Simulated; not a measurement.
Base system: KCl in the rock salt structure (space group Fm-3m, No. 225; a = 6.3812 Å). Axes: x, y, z lie along the cube axes.

(Cell as relaxed with PBE.)

Levels (PAW): PBE (420 eV, no spin-orbit coupling); PBEsol (420 eV, no spin-orbit coupling).

Each level relaxes its own structure.

| base | PBE | PBEsol |
|---|---|---|
| volume per atom | 32.48 Å³ | 30.43 Å³ |
| lattice parameter a | 6.381 Å | 6.244 Å |
| band gap | 5.05 eV | 5.10 eV |

It is then changed as follows: biaxial strain +1.80 %, plane normal [111], relaxed out of plane (Cartesian); in-plane vectors clamped, the third vector and the atoms free.

```json
[
 {"quantity": "band gap", "PBE": "4.94 eV", "PBEsol": "(withheld)"},
 {"quantity": "energy relative to the base (free energy F)", "PBE": "+1.6 meV/atom", "PBEsol": "(withheld)"},
 {"quantity": "out-of-plane strain", "PBE": "-1.71 %", "PBEsol": "(withheld)"},
 {"quantity": "gap character", "PBE": "direct at Γ", "PBEsol": "(withheld)"}
]
```

Problem. Given the PBE results, estimate those of PBEsol.

Solution. 
- band gap, PBEsol: 5.00 eV
- energy relative to the base (free energy F), PBEsol: +1.6 meV/atom
- out-of-plane strain, PBEsol: -1.92 %
- gap character, PBEsol: direct at Γ

PBE's band gap lies 0.06 eV below PBEsol's; PBE's out-of-plane strain lies 0.21 % above PBEsol's; the two agree on the energy relative to the base and gap character. Neither level is exact; PBEsol is the comparison here, not a measurement.

Stability against distortions was not tested. k-point labels follow each cell's own Brillouin zone.
